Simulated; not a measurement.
WSe2 (2H layers), cell W32Se64, started from the crystal [in the run: it stayed crystalline; mean temperature 472 K (target 500 K); under uneven stress (diagonal components 1.3 GPa apart)]; MD at a mean temperature of 472 K and a mean pressure of 0.2 GPa, 2.5 ps sampled (in preparation the cell's angles were held), k-points: Γ only, no spin polarisation or spin-orbit coupling.

Prepared at the same level. On the run's last frame a denser k-mesh moved the forces by 0.024 eV/Å rms, the static pressure by -0.43 GPa and the free energy by -22 meV/atom, which is about how far such values are converged. Warnings of the run: datasets by core, stress scf threshold loose, symmetry auto disabled.

Q: What first peak of g(W-W); first peak of g(Se-Se); Se-W-Se angle does PBE + D3(BJ), large-core Se give?

A: 
- first peak of g(W-W): 3.29 Å, height 13.1
- first peak of g(Se-Se): 3.31 Å, height 5.7
- Se-W-Se angle: mean 103°, spread 27°, most frequent near 82°
